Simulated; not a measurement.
Functionals compared on the (110) surface of rutile IrO2 in its 1x1 cell (cut with top plane O, bottom plane O), outermost plane spacing 1.23 Å in the ideal cut, in the program (plane waves, PAW). The structure was relaxed with PBE; the other rows are single points on it, each with its references at the same level. Cutoff 420 eV (500 eV for r2SCAN).

Set-up: 24 atoms, Ir8O16, 12.1 Å thick at the start; mesh 12x6x1; 0.1 eV smearing; dipole correction on; all atoms relaxed; start symmetry kept, larger cells not searched; no spin, no spin-orbit, no U. These notes are the PBE run's.

```
functional  surface energy (J/m²)  work function of the top face (eV)           rough cost of the single point
----------  ---------------------  ----------------------------------  ---------------------------------------
PBE                          1.45                                6.00                                        –
LDA                          1.94                                6.41          around 2.2 core-minutes (rough)
PBEsol                       1.69                                6.08                 roughly 2.2 core-minutes
RPBE                            …                                   …  about 2.0 core-minutes (a rough figure)
r2SCAN                       1.78                                6.16              very roughly 4 core-minutes
```

Task: What belongs in the gaps?

Result: 
- RPBE, surface energy (J/m²): 1.21
- RPBE, work function of the top face (eV): 5.84

The program is a first-principles code.
